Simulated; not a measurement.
Base system: Si (space group P6_3/mmc, No. 194; a = 3.8249 Å, c = 6.3247 Å; a cell from a computed database, its experimental status unchecked).

Calculations: Kohn–Sham DFT with the PBEsol functional, run with PAW and 420 eV plane waves, scalar-relativistic without spin-orbit coupling.

Base values:

| Item | Value |
|---|---|
| Lattice parameter a | 382.5 pm |
| Valence-band top at Γ | 0.00, 0.00, -0.36 eV |

It is then changed as follows: C takes the place of Si on all its sites; the structure is relaxed again.

### Question
Estimate the effect on the lattice parameter a and valence-band top at Γ.

### Answer
The lattice parameter a falls by 132.6 pm to 249.9 pm; the valence-band top at Γ (three highest levels, from the VBM) changes from 0.00, 0.00, -0.36 eV to 0.00, 0.00, -0.51 eV.

The levels and masses belong to the bands next to the band gap. No phonon test of stability was made. This is not the structure that Si has at room temperature and ambient pressure.
